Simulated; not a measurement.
Step 4 of a relaxation of a melt-quenched model of amorphous Si16Al2O33 on rock-salt TiN (001). It is a model cell: composition and starting density were chosen by hand.

```xyz
123
Lattice="9.0090 0.0000 0.0000 0.0000 9.0090 0.0000 0.0000 0.0000 18.8147" Properties=species:S:1:pos:R:3 pbc="T T T"
N      8.9734     8.9405     0.3094
N      0.1133     3.0605    -0.0081
N      9.0206     5.9822     0.3815
N      3.0333     8.9929     0.3786
N      3.0395     2.9755     0.3748
N      2.9241     6.0755    18.5876
N      5.9836     9.0003     0.4339
N      6.0203     2.9521     0.3625
N      6.0256     5.9661     0.3895
N      1.5099     1.4885     2.4197
N      1.5245     4.4834     2.4449
N      1.5189     7.4745     2.4577
N      4.5191     1.4805     2.4870
N      4.5123     4.4895     2.4044
N      4.5104     7.4774     2.4541
N      7.5224     1.4846     2.4644
N      7.5409     4.4684     2.4300
N      7.5191     7.4768     2.4803
N      9.0331     8.9898     4.6400
N      9.0287     2.9783     4.6157
N      9.0251     5.9839     4.6502
N      3.0285     8.9895     4.6664
N      3.0279     2.9805     4.6383
N      3.0393     5.9867     4.6448
N      6.0327     8.9916     4.6808
N      6.0308     2.9820     4.6827
N      6.0297     5.9853     4.6341
N      1.5364     1.4707     6.7433
N      1.5538     4.5045     6.7689
N      1.5873     7.4688     6.8672
N      4.5321     1.4736     6.7910
N      4.5496     4.4985     6.7009
N      4.5493     7.5061     6.7612
N      7.5281     1.4705     6.7899
N      7.5050     4.4880     6.7690
N      7.5180     7.4958     6.7773
Ti     1.6972     1.4947     0.3764
Ti     1.5177     4.5289     0.4742
Ti     1.4941     7.4548     0.4497
Ti     4.4977     1.4750     0.5341
Ti     4.6391     4.3307     0.2770
Ti     4.5724     7.6110     0.4575
Ti     7.3117     1.4529     0.4742
Ti     7.5497     4.5461     0.3688
Ti     7.4808     7.3779     0.4830
Ti     9.0237     8.9927     2.5470
Ti     9.0360     2.9748     2.5851
Ti     9.0288     5.9769     2.5361
Ti     2.9902     8.9757     2.5509
Ti     3.0245     3.0127     2.5458
Ti     3.0414     5.9807     2.6414
Ti     6.0246     8.9675     2.5745
Ti     6.0307     3.0152     2.5657
Ti     6.0084     5.9511     2.5114
Ti     1.5242     1.4812     4.5894
Ti     1.5095     4.4806     4.5959
Ti     1.5145     7.4776     4.5729
Ti     4.5313     1.4950     4.5959
Ti     4.5291     4.4581     4.5590
Ti     4.5287     7.5049     4.5439
Ti     7.5295     1.4880     4.5604
Ti     7.5354     4.4645     4.5720
Ti     7.5450     7.4926     4.5831
Ti     9.0101     0.0280     6.6498
Ti     8.9802     2.8942     6.6412
Ti     8.8581     5.9787     6.6518
Ti     3.0617     9.0423     6.6119
Ti     3.0723     2.9260     6.6531
Ti     3.1837     5.9962     6.6053
Ti     6.0413     8.9758     6.6311
Ti     6.0211     3.0237     6.7082
Ti     6.0282     5.9954     6.5920
Si     1.8161     8.0038    12.6749
Si     1.1817     7.0212     8.5727
Si     1.2143     4.0958     8.5059
Si     0.0756     3.2621    11.2373
Si     8.8857     2.6552    17.0729
Si     6.3693     7.8582    11.0698
Si     8.8704     0.0521    17.3786
Si     4.0700     3.2387     9.8585
Si     1.2268     6.9275    15.5108
Si     6.4370     0.2793    13.6686
Si    -0.0218     0.2017    10.4262
Si     3.6744     5.9535    17.0382
Si     8.4453     2.7018    14.1231
Si     7.6971     4.9843    15.5402
Si     4.2258     0.7035    11.7727
Si     6.1693     7.5150    16.2004
Al     6.1737     4.6370    10.4498
Al     2.5912     5.5119    10.9089
O      2.4114     6.5815    12.2248
O      0.1888     1.8155    10.4318
O      4.8723     8.5107    10.8706
O      6.3681     6.3619    10.4842
O      3.8442     1.9091    10.7505
O      7.6176     3.9013    11.0648
O      1.0725     1.3239    17.2447
O      0.7274     8.5668     9.0929
O      1.3394     7.9171    14.2343
O      7.3689     3.9380    14.3219
O      2.4986     6.4341     9.3636
O      4.4759     4.5638    17.1405
O      0.3620     2.8090    15.4625
O      1.2892     4.2589    10.6924
O      7.7364     1.3818    17.1609
O      6.7583     8.0127    12.6749
O      0.3595     2.9274    12.8130
O      7.7139     1.2355    14.0072
O      0.5476     8.4835    11.7608
O      2.9137     0.1992    12.5638
O      5.3142     1.1979    12.9053
O      0.0417     5.8552    15.2454
O      5.8961     8.6487    15.0741
O      6.4659     6.0514    15.5638
O      7.8705     4.1410    16.9710
O      5.5730     3.4526     9.2287
O      4.7257     7.3171    17.0332
O      2.6181     6.1203    15.8074
O      7.4679     7.9060    17.1430
O      0.9377     7.8609    16.8447
O      7.4094     8.8285    10.2506
O      4.1663     4.5714    10.8891
O      2.8440     3.4014     8.7694
```

Calculation: PBE, scalar-relativistic without spin-orbit coupling (plane waves to 420 eV, PAW). Sampling: a 2×2×1 Γ-centred mesh; Fermi-Dirac width 0.1 eV; no spin polarisation.

Predict the force on each atom.


| atom | Fx | Fy | Fz |
|---|---|---|---|
| N1 | -0.01 | -0.09 | 0.31 |
| N2 | 0.18 | 0.13 | 0.75 |
| N3 | 0.02 | 0.02 | 0.07 |
| N4 | 0.01 | -0.03 | 0.05 |
| N5 | -0.01 | 0.02 | 0.07 |
| N6 | -0.43 | 0.04 | 1.10 |
| N7 | 0.06 | -0.01 | -0.04 |
| N8 | 0.08 | -0.08 | 0.06 |
| N9 | 0.00 | -0.02 | 0.01 |
| N10 | 0.02 | 0.05 | 0.08 |
| N11 | -0.02 | 0.04 | 0.23 |
| N12 | -0.01 | 0.00 | 0.14 |
| N13 | 0.00 | 0.02 | 0.14 |
| N14 | 0.00 | -0.04 | 0.12 |
| N15 | 0.00 | 0.04 | 0.18 |
| N16 | -0.02 | 0.00 | 0.12 |
| N17 | 0.03 | 0.01 | 0.05 |
| N18 | 0.00 | -0.03 | 0.07 |
| N19 | 0.00 | 0.03 | -0.05 |
| N20 | 0.01 | -0.06 | -0.18 |
| N21 | 0.02 | 0.00 | -0.19 |
| N22 | -0.03 | -0.01 | -0.24 |
| N23 | -0.03 | 0.04 | -0.10 |
| N24 | -0.03 | -0.04 | -0.17 |
| N25 | 0.00 | -0.02 | -0.32 |
| N26 | -0.02 | 0.02 | -0.15 |
| N27 | -0.03 | -0.03 | -0.10 |
| N28 | 0.01 | -0.02 | -0.03 |
| N29 | 0.23 | 0.08 | -0.25 |
| N30 | -0.01 | -0.06 | 0.28 |
| N31 | 0.00 | 0.00 | 0.03 |
| N32 | -0.03 | 0.01 | 0.03 |
| N33 | -0.03 | -0.01 | -0.03 |
| N34 | -0.04 | -0.02 | -0.03 |
| N35 | -0.05 | -0.04 | -0.08 |
| N36 | 0.03 | 0.01 | -0.05 |
| Ti37 | -0.04 | 0.11 | -0.15 |
| Ti38 | 0.10 | -0.01 | -0.42 |
| Ti39 | 0.22 | -0.11 | -0.28 |
| Ti40 | -0.08 | 0.04 | -0.01 |
| Ti41 | -0.28 | 0.34 | -0.40 |
| Ti42 | -0.25 | -0.31 | -0.23 |
| Ti43 | 0.15 | 0.16 | -0.12 |
| Ti44 | 0.07 | -0.04 | 0.01 |
| Ti45 | 0.03 | 0.04 | -0.07 |
| Ti46 | -0.01 | -0.07 | 0.02 |
| Ti47 | -0.03 | 0.02 | -0.11 |
| Ti48 | -0.02 | 0.03 | -0.02 |
| Ti49 | 0.03 | 0.06 | -0.10 |
| Ti50 | 0.03 | -0.08 | 0.01 |
| Ti51 | -0.04 | 0.01 | -0.16 |
| Ti52 | 0.00 | 0.07 | -0.04 |
| Ti53 | 0.01 | -0.09 | -0.14 |
| Ti54 | 0.10 | 0.01 | 0.00 |
| Ti55 | -0.07 | 0.03 | 0.04 |
| Ti56 | 0.15 | 0.04 | 0.07 |
| Ti57 | 0.02 | -0.04 | 0.11 |
| Ti58 | -0.03 | 0.05 | 0.07 |
| Ti59 | -0.05 | 0.10 | 0.20 |
| Ti60 | -0.03 | -0.12 | 0.20 |
| Ti61 | 0.11 | 0.01 | 0.16 |
| Ti62 | -0.01 | 0.02 | 0.06 |
| Ti63 | 0.05 | -0.02 | 0.03 |
| Ti64 | -0.01 | 0.06 | -0.05 |
| Ti65 | -0.10 | 0.01 | 0.16 |
| Ti66 | -0.09 | -0.16 | 0.30 |
| Ti67 | 0.09 | 0.04 | 0.03 |
| Ti68 | 0.13 | -0.08 | -0.28 |
| Ti69 | 0.07 | -0.01 | -0.06 |
| Ti70 | 0.02 | -0.01 | 0.18 |
| Ti71 | -0.01 | 0.03 | 0.01 |
| Ti72 | 0.01 | 0.04 | -0.05 |
| Si73 | 0.05 | 0.06 | 0.16 |
| Si74 | -0.36 | -0.17 | -0.37 |
| Si75 | -0.39 | 0.06 | 0.12 |
| Si76 | -0.31 | -0.21 | 0.01 |
| Si77 | -0.05 | -0.11 | -0.25 |
| Si78 | 0.00 | -0.10 | 0.03 |
| Si79 | -0.03 | 0.08 | -0.20 |
| Si80 | 0.09 | 0.00 | 0.08 |
| Si81 | 0.11 | -0.06 | 0.19 |
| Si82 | 0.11 | -0.07 | 0.15 |
| Si83 | 0.00 | 0.06 | -0.03 |
| Si84 | 0.08 | -0.16 | 0.15 |
| Si85 | -0.02 | -0.07 | 0.26 |
| Si86 | -0.11 | 0.19 | 0.10 |
| Si87 | 0.06 | -0.02 | 0.18 |
| Si88 | -0.10 | -0.08 | 0.13 |
| Al89 | 0.27 | 0.38 | 0.21 |
| Al90 | 0.09 | 0.11 | -0.12 |
| O91 | -0.07 | -0.01 | 0.09 |
| O92 | 0.07 | -0.07 | 0.05 |
| O93 | 0.00 | -0.01 | 0.02 |
| O94 | 0.00 | -0.19 | 0.04 |
| O95 | -0.08 | 0.09 | -0.15 |
| O96 | -0.09 | 0.10 | -0.01 |
| O97 | 0.18 | -0.11 | -0.06 |
| O98 | 0.01 | 0.19 | 0.15 |
| O99 | -0.01 | 0.08 | -0.11 |
| O100 | 0.00 | -0.05 | -0.11 |
| O101 | 0.34 | -0.11 | 0.17 |
| O102 | 0.06 | 0.01 | -0.09 |
| O103 | -0.01 | -0.07 | -0.07 |
| O104 | 0.16 | 0.17 | 0.25 |
| O105 | -0.06 | -0.09 | -0.13 |
| O106 | 0.01 | 0.01 | -0.04 |
| O107 | 0.15 | 0.14 | -0.09 |
| O108 | -0.08 | 0.02 | -0.15 |
| O109 | -0.04 | -0.08 | -0.08 |
| O110 | 0.01 | 0.02 | -0.08 |
| O111 | -0.15 | 0.02 | -0.10 |
| O112 | 0.01 | -0.11 | 0.02 |
| O113 | 0.05 | 0.11 | -0.13 |
| O114 | 0.02 | -0.07 | -0.07 |
| O115 | -0.18 | 0.15 | -0.19 |
| O116 | -0.10 | -0.21 | -0.18 |
| O117 | 0.23 | 0.05 | -0.24 |
| O118 | -0.02 | 0.09 | -0.25 |
| O119 | -0.01 | 0.04 | 0.04 |
| O120 | -0.02 | -0.07 | -0.14 |
| O121 | 0.04 | 0.06 | -0.01 |
| O122 | -0.21 | -0.08 | -0.10 |
| O123 | 0.17 | -0.01 | 0.13 |
(forces in eV/Å)
